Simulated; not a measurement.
For InF3 (R-3c, No. 167; hexagonal axes), PBE (PAW) gives:

* **lattice parameter a**: 5.589 Å
* **c axis length**: 14.567 Å

What does r²SCAN+rVV10 (PAW) give for the same quantities?


- lattice constant a: 5.128 Å (drops by 8.2 %)
- lattice parameter c: 14.720 Å (grows by 1.1 %)

Changes are worked out from the printed values.

Unless a cell is named, each level is at its own relaxed cell (PBE 16.42, r²SCAN+rVV10 13.97 Å³/atom).

Caveats: the relaxation could not lower the start's symmetry, so the cell can be a saddle point above a distorted one (PBE, r²SCAN+rVV10). The program's density-functional and Hartree–Fock values are scalar-relativistic unless marked +SOC, with PAW data made under PBE.
